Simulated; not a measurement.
## hcp Ru: the defect Ru vacancy + Ta on the Ru site (V_Ru+Ta_Ru)

The numbers are results of PBE, PAW (plane waves to 420 eV), not measurements. Cell and caveats: 48-site cell; 4×4×4 shifted k-points; start: the Ru site; Ru 2.72 Å away; no spin–orbit coupling; energies good to tenths of an eV; the relaxation kept the symmetry of the starting site; relaxed from one start, so a lower configuration may exist; flagged in the runs: a host that isn't quite at rest in this cell.

Neighbours after relaxation, in Å: of the emptied site: Ru 2.62, Ru 2.62, Ta 2.62, Ru 2.63, Ru 2.63, Ru 2.67, Ru 2.67, Ru 2.70 (the shell may go on); of the Ta atom: Ru 2.67, Ru 2.67, Ru 2.69, Ru 2.71, Ru 2.71, Ru 2.73, Ru 2.73, Ru 2.75 (the shell may go on).

Formation energies E_f are those of the neutral cell. Chemical conditions: impurity bounded by its compound with the host (Δμ(Ru) = 0.00 eV, Δμ(Ta) = -0.62 eV, bounded by TaRu (P4/mmm); only phases computed here count, gases as isolated molecules at 0 K). Reference phases: Ru: hcp Ru, Ta: bcc Ta.

```json
[
 {"charge": "0", "moment (μB)": "not spin-polarised", "largest move off a lattice site (Å)": "0.10", "E_f, impurity bounded by its compound with the host (eV)": "2.54"}
]
```

Flagged in the runs: a host that isn't quite at rest in this cell.

All states together cost about 50 core-minutes (a rough figure).
